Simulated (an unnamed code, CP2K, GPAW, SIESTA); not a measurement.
## One structure in several programs: ZnGa2Te4 (I-4, 7 atoms in the cell)

Band-structure calculation.

```yaml
crystal:
  lattice:
    - [-2.98221, 2.98221, 5.91281]
    - [2.98221, -2.98221, 5.91281]
    - [2.98221, 2.98221, -5.91281]
  atoms:
    - { symbol: Zn, position: [0.00000, 0.00000, 0.00000] }
    - { symbol: Ga, position: [0.50000, 0.50000, 0.00000] }
    - { symbol: Ga, position: [0.25000, 0.75000, 0.50000] }
    - { symbol: Te, position: [0.39751, 0.89436, 0.02697] }
    - { symbol: Te, position: [0.10564, 0.13261, 0.50315] }
    - { symbol: Te, position: [0.86739, 0.37054, 0.97303] }
    - { symbol: Te, position: [0.62946, 0.60249, 0.49685] }
```

Shared settings, as the unnamed code writes them: kpoints.mp_grid.grid = 3 3 3; scf.occupations.method = fixed. Potentials and cutoffs stand in the table.

```json
[
 {"code": "unnamed code", "model": "LDA (PW92), PAW files made with PBE", "gap along the path (eV)": "1.04", "smallest direct gap (eV)": "1.04", "cutoff": "420 eV"},
 {"code": "CP2K", "model": "LDA (Pade form), GPW, DZVP-MOLOPT-SR-GTH basis, GTH-PADE potentials (GTH_POTENTIALS)", "gap along the path (eV)": "1.07", "smallest direct gap (eV)": "1.09", "cutoff": "grid 600 Ry"},
 {"code": "SIESTA", "model": "LDA PW92, numerical atomic orbitals TZP, PseudoDojo LDA standard norm-conserving potentials (rewritten from UPF to PSML)", "gap along the path (eV)": "1.03", "smallest direct gap (eV)": "1.03", "cutoff": "grid 350 Ry"},
 {"code": "GPAW", "model": "LDA (Perdew-Wang 92), GPAW PAW datasets LDA (gpaw-data 1.0.1)", "gap along the path (eV)": "1.04", "smallest direct gap (eV)": "1.04", "cutoff": "800 eV"}
]
```

On the unnamed code's run: spin-orbit coupling is off.

The spread over the programs that give each value: gap along the path within 0.04 eV; smallest direct gap within 0.06 eV.

CP2K and SIESTA use small atom-centred bases, whose incompleteness enters pressures, forces and empty levels differently from a plane-wave cutoff.

The starting cell comes from a database of computed structures (which also holds hypothetical and non-ambient phases and stackings), without a prior relaxation at this level. Its lattice was rescaled by a random factor within 2.5 % of one.

Keys are those of the unnamed code.
